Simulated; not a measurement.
Start from Na$_{2}$S in the anti-fluorite structure (space group Fm-3m, No. 225; a = 6.5679 Å). Axes: x, y, z lie along the cube axes.

The values are results of PBE, no SOC, not measurements.

Base values:

- Volume per atom: 23.61 Å³
- Valence-band top at Γ: 0.00, 0.00, 0.00 eV

Modification: tensile biaxial strain of 1.67 % in the plane normal to [111], as in epitaxy on a mismatched substrate; the out-of-plane cell vector and the atoms relax.

Estimate the effect on the volume per atom, valence-band top at Γ and energy relative to the base.

The volume per atom increases by 0.54 Å³ (23.61 Å³ → 24.15 Å³); the valence-band top at Γ (three highest levels, from the VBM) changes from 0.00, 0.00, 0.00 eV to 0.00, -0.06, -0.06 eV; the energy grows by 2.3 meV/atom.

The levels and masses belong to the bands next to the band gap. Whether these cells are dynamically stable was not tested.
